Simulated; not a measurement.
Start from MnGaGe (space group P4/nmm, No. 129; a = 3.8801 Å, c = 5.7459 Å; ferromagnetic; a cell from a computed database, its experimental status unchecked).

The other end (x = 1) is MnZnGa (space group P4/nmm, No. 129; ferromagnetic; a hypothetical phase, not in the database extracts checked): 14.22 Å³/atom, gap zero; this end may not be an ambient phase.

All numbers come from PBEsol, no SOC.

Base values:

Volume per atom: 14.42 Å³

Now apply this change: Zn replaces 25.0 % of the Ge, ordered in a cell of 12 atoms (starting symmetry Amm2) and fully relaxed.

Starting cell:

```yaml
crystal:
  lattice:
    - [-3.87558, 0.00000, 0.00000]
    - [0.00000, -3.87558, -5.73923]
    - [0.00000, -3.87558, 5.73923]
  atoms:
    - { symbol: Mn, position: [0.00000, 0.00000, 0.00000] }
    - { symbol: Mn, position: [0.00000, 0.50000, 0.50000] }
    - { symbol: Mn, position: [0.50000, 0.75000, 0.75000] }
    - { symbol: Mn, position: [0.50000, 0.25000, 0.25000] }
    - { symbol: Ga, position: [0.00000, 0.39640, 0.10360] }
    - { symbol: Ga, position: [0.00000, 0.89640, 0.60360] }
    - { symbol: Ga, position: [0.50000, 0.85360, 0.14640] }
    - { symbol: Ga, position: [0.50000, 0.35360, 0.64640] }
    - { symbol: Ge, position: [0.00000, 0.61211, 0.88789] }
    - { symbol: Ge, position: [0.00000, 0.11211, 0.38789] }
    - { symbol: Ge, position: [0.50000, 0.63789, 0.36211] }
    - { symbol: Zn, position: [0.50000, 0.13789, 0.86211] }
```

Q: How does this affect the volume per atom and mixing energy?

A: The volume per atom decreases by 0.05 Å³ to 14.37 Å³; the mixing energy comes out as -0.02 eV/atom (to 0.01 eV only: unlike meshes or grids) (against an end that may be hypothetical).

Other magnetic orders, which the real material may have, were not ruled out. These are small ordered cells, not random alloys; other orderings at the same x differ. No phonon test of stability was made.
